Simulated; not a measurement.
A structure of tetragonal WSi2 (1 1 0) on tetragonal PbTiO3 (1 0 0) (film strained to the substrate, started from cuts of the bulks and a machine-learned relaxation; slabs Pb8O20Ti6 and Si16W8, which can lie off the formulas) off equilibrium:

```xyz
58
Lattice="4.7790 0.0018 -0.1381 4.7803 7.6785 0.0059 0.4556 1.7510 24.3284" Properties=species:S:1:pos:R:3 pbc="T T T"
Pb     4.6588     8.0828     1.6034
Pb     4.6893     4.2135     1.5340
O      1.2986     2.2762     1.7925
O      6.0414     6.1526     1.6855
Pb     4.5310     7.9814     5.4737
Pb     4.5298     4.1429     5.4094
Ti     1.8689     2.2528     3.5766
Ti     6.6374     6.0976     3.4902
O      3.6298     2.2241     3.5499
O      3.6132     6.1059     3.5898
O      1.3204     2.2443     5.5842
O      6.1182     6.0374     5.5088
O      6.0747     8.0101     3.6421
O      6.1038     4.1807     3.5417
Pb     9.2819     7.9039     9.1861
Pb     4.5263     4.0982     9.1871
Ti     1.8520     2.1789     7.4600
Ti     6.6332     6.0367     7.3842
O      3.5940     2.2286     7.4669
O      3.5991     5.9847     7.5547
O      1.3343     2.1008     9.4482
O      6.0990     6.0470     9.3714
O      6.1323     7.9464     7.4512
O      6.0792     4.1092     7.4521
Pb     9.2814     7.9753    12.9648
Pb     4.3931     3.8652    12.9308
Ti     1.8514     2.1309    11.3360
Ti     6.6679     5.9626    11.2542
O      3.5988     1.9322    11.3982
O      3.6084     6.1672    11.3525
O      1.2302     2.1814    13.2158
O      6.2706     5.8056    13.2556
O      5.9879     7.8702    11.4130
O      6.2790     4.0621    11.1813
Si     6.4171     5.7361    14.8970
Si     3.8660     1.9143    15.7780
Si     3.8588     4.4053    15.8160
Si     6.3716     8.1576    15.8506
Si     3.9713     5.6735    18.0335
Si     1.5736     1.8337    18.0544
Si     6.3503     4.3905    17.9034
Si     8.7516     8.2108    17.9605
Si     6.4188     5.6113    20.3057
Si     4.0333     1.7828    20.2959
Si     4.0335     4.3303    20.3381
Si     6.4191     8.1682    20.3109
Si     4.0741     5.6316    22.6620
Si     1.7255     1.7872    22.6293
Si     6.5037     4.2277    22.6272
Si     8.8607     8.0815    22.5634
W      6.2679     3.0801    15.7022
W      8.7229     6.9902    15.7310
W      3.9624     3.1064    18.0331
W      6.3628     6.9405    18.0770
W      6.4192     3.0632    20.1893
W      8.8100     6.8957    20.2027
W      4.1128     3.0129    22.4823
W      6.4657     6.8636    22.4666
```

The numbers are results of PBE (plane waves to 420 eV, PAW), not measurements. Spin–orbit coupling is left out; the runs are not spin-polarised. Its k-point mesh 7×4×1, Fermi–Dirac width 0.05 eV.

Question: What forces act on the atoms (eV/Å, in the order given), and what is the pressure?

Answer: 
| atom | Fx | Fy | Fz |
|---|---|---|---|
| Pb1 | 0.099 | 0.032 | -0.039 |
| Pb2 | 0.079 | 0.007 | 0.026 |
| O3 | -0.051 | 0.000 | -0.003 |
| O4 | -0.047 | 0.017 | 0.026 |
| Pb5 | 0.007 | 0.026 | -0.215 |
| Pb6 | 0.014 | -0.007 | -0.262 |
| Ti7 | -0.053 | 0.018 | -0.076 |
| Ti8 | -0.045 | 0.006 | -0.095 |
| O9 | -0.047 | 0.012 | 0.070 |
| O10 | -0.026 | -0.004 | 0.069 |
| O11 | 0.042 | -0.013 | 0.159 |
| O12 | 0.030 | 0.010 | 0.187 |
| O13 | -0.001 | 0.005 | 0.098 |
| O14 | -0.032 | -0.002 | 0.085 |
| Pb15 | 0.055 | -0.018 | 0.077 |
| Pb16 | 0.074 | 0.001 | 0.152 |
| Ti17 | -0.086 | -0.017 | -0.156 |
| Ti18 | -0.097 | 0.039 | -0.157 |
| O19 | 0.031 | 0.027 | 0.016 |
| O20 | 0.071 | -0.023 | 0.015 |
| O21 | 0.008 | 0.035 | -0.016 |
| O22 | 0.024 | -0.017 | -0.113 |
| O23 | 0.032 | -0.005 | 0.095 |
| O24 | 0.028 | -0.005 | 0.048 |
| Pb25 | 0.029 | -0.365 | 0.464 |
| Pb26 | 0.136 | 0.417 | 0.340 |
| Ti27 | -0.788 | -0.014 | -0.136 |
| Ti28 | -0.408 | 0.150 | -0.070 |
| O29 | 0.379 | 0.042 | 0.000 |
| O30 | 0.161 | -0.058 | 0.019 |
| O31 | -0.029 | -0.086 | -0.112 |
| O32 | -0.103 | -0.028 | -1.198 |
| O33 | 0.224 | -0.043 | 0.001 |
| O34 | 0.022 | -0.184 | 0.005 |
| Si35 | 0.270 | 0.038 | 1.358 |
| Si36 | -0.025 | -0.072 | -0.137 |
| Si37 | -0.073 | 0.047 | -0.252 |
| Si38 | -0.099 | -0.299 | -0.194 |
| Si39 | 0.022 | 0.034 | -0.023 |
| Si40 | -0.042 | 0.048 | 0.014 |
| Si41 | -0.015 | -0.029 | -0.063 |
| Si42 | 0.029 | -0.018 | 0.024 |
| Si43 | -0.005 | -0.007 | 0.027 |
| Si44 | 0.003 | 0.014 | 0.037 |
| Si45 | 0.014 | -0.003 | 0.023 |
| Si46 | -0.010 | -0.012 | 0.013 |
| Si47 | -0.020 | -0.019 | 0.041 |
| Si48 | 0.035 | -0.001 | 0.037 |
| Si49 | 0.046 | -0.005 | -0.016 |
| Si50 | -0.031 | -0.005 | 0.012 |
| W51 | 0.026 | 0.313 | 0.101 |
| W52 | 0.057 | 0.079 | -0.397 |
| W53 | 0.054 | -0.038 | 0.133 |
| W54 | -0.008 | 0.008 | -0.057 |
| W55 | 0.016 | 0.017 | -0.006 |
| W56 | -0.005 | -0.019 | 0.000 |
| W57 | 0.022 | -0.008 | -0.047 |
| W58 | 0.009 | -0.017 | 0.064 |

Pressure: -2.16 GPa.
